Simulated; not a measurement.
Terminations of the (001) surface of zinc-blende GaN (a metastable polymorph), measured from the surface 'β2(2x4): two N dimers on top, one in the trench'. Atoms come from or go to: Ga: alpha gallium, H: ½ H2(g), N: ½ N2(g). ΔE is the energy of forming the row's surface from that one (negative: downhill from these reservoirs; since Ga and N both come from their elements and not from bulk GaN, rows that add or remove both also count the energy of forming or decomposing GaN, so ΔE alone doesn't rank the surfaces' stability in equilibrium with the crystal); the vacuum level's shift is aligned on the shared bottom. No zero-point or thermal terms. These are constructed structures in small cells; real faces may alloy, dewet or reconstruct in larger ones, and not all known structures of the face are among them. Slabs of about 10 Å with all that they carry, Fermi-Dirac smearing of 0.025 eV. Bottom of the slabs: anion dimers, one H a dimer. Relaxed from the named starts with such symmetry as they have, on meshes of like density; energies extrapolated to zero smearing; no spin-orbit coupling, no U. Spin-polarised runs, if any, are marked in brackets, and their order is one that fits the cell; the others ran without spin. A dash marks a value that is undefined for that row (no clear gap, or no work function of a gapped slab) or was not read reliably on its mesh.

The numbers are results of PBE (plane waves to 420 eV, PAW), not measurements.

```
surface                                                                     atoms added per 1x1  ΔE per 1x1 (eV)  slab gap (eV)  shift of the vacuum level (eV)
---------------------------------------------------------------------  ------------------------  ---------------  -------------  ------------------------------
(2x2) N dimers with one H each                                         +0.25 Ga, +0.5 H, +0.5 N            -0.94           0.79                           -0.96
α2(2x4): one N dimer on top, one in the trench (2 Ga–Ga bonds formed)                   -0.25 N            -0.17              –                           -0.70
α(2x4): two N dimers and two Ga-Ga bonds (2 Ga–Ga bonds formed)                        +0.25 Ga            -0.52           0.41                           -0.83
(2x2) N dimers with two H each (2 N–N bonds broke)                       +0.25 Ga, +1 H, +0.5 N            -1.44              –                           -0.37
β(4x2): three Ga dimers                                                                  -0.5 N                ?              –                           -1.44
(2x4) single N dimer on a full Ga plane                                       +0.25 Ga, -0.25 N            -0.56              –                           -0.47
(2x4) single Ga dimer on a full Ga plane                                        +0.5 Ga, -0.5 N            -0.61              –                           -0.87
β(2x4): three N dimers (2 Ga–Ga bonds formed)                                 +0.25 Ga, +0.25 N            -0.48           0.35                           -0.44
(2x2) full plane of buckled N dimers                                           +0.25 Ga, +0.5 N            -0.29              –                            0.01
β2(2x4): two N dimers on top, one in the trench                                            none             0.00              –                            0.00
(2x4) mixed Ga-N dimer on a full Ga plane                                   +0.375 Ga, -0.375 N                ?           0.66                           -0.83
β2(4x2): two Ga dimers on top, one in the trench                              -0.25 Ga, -0.75 N            -0.08              ?                           -0.88
```

Question: Some entries are withheld; supply them.

Answer: 
- β(4x2): three Ga dimers, ΔE per 1x1 (eV): -0.20
- (2x4) mixed Ga-N dimer on a full Ga plane, ΔE per 1x1 (eV): -0.74
- β2(4x2): two Ga dimers on top, one in the trench, slab gap (eV): 0.49
